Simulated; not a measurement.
The parent structure is Cu3N (space group Pm-3m, No. 221; a = 3.827 Å).

Structures relaxed with DFT with PBE, PAW potentials and a 420 eV plane-wave cutoff, no spin-orbit coupling, earlier PAW set.

Base:

Simulated powder pattern, Cu Kα1, λ = 1.54056 Å (kinematic, ideal powder, no thermal factors, no anomalous dispersion; the 10 strongest lines at most, above 2 %, up to 2θ = 90°):

```json
[
 {"2θ (°)": "23.22", "I/Imax (%)": "63", "hkl": "(100)"},
 {"2θ (°)": "33.07", "I/Imax (%)": "22", "hkl": "(110)"},
 {"2θ (°)": "40.80", "I/Imax (%)": "100", "hkl": "(111)"},
 {"2θ (°)": "47.47", "I/Imax (%)": "60", "hkl": "(200)"},
 {"2θ (°)": "53.49", "I/Imax (%)": "22", "hkl": "(210)"},
 {"2θ (°)": "59.07", "I/Imax (%)": "8.4", "hkl": "(211)"},
 {"2θ (°)": "69.39", "I/Imax (%)": "34", "hkl": "(220)"},
 {"2θ (°)": "74.28", "I/Imax (%)": "9.2", "hkl": "(300)"},
 {"2θ (°)": "83.74", "I/Imax (%)": "32", "hkl": "(311)"},
 {"2θ (°)": "88.40", "I/Imax (%)": "11", "hkl": "(222)"}
]
```

Perturbation: every Cu is replaced by Ga, then cell and atoms are relaxed.

After the change:

Simulated powder pattern, Cu Kα1, λ = 1.54056 Å (kinematic, ideal powder, no thermal factors, no anomalous dispersion; the 10 strongest lines at most, above 2 %, up to 2θ = 90°):

| 2θ (°) | I/Imax (%) | hkl |
|---|---|---|
| 20.27 | 58 | (100) |
| 28.82 | 21 | (110) |
| 35.49 | 100 | (111) |
| 41.21 | 63 | (200) |
| 46.34 | 24 | (210) |
| 51.06 | 9.4 | (211) |
| 59.69 | 40 | (220) |
| 63.72 | 11 | (221) |
| 71.41 | 38 | (311) |
| 75.11 | 13 | (222) |

The indices refer to each structure's own conventional cell; one index is shown for lines that coincide.

No phonon test of stability was made. As relaxed here, Ga3N is a hypothetical phase, not in the database extracts checked. The final runs are not spin-polarised.
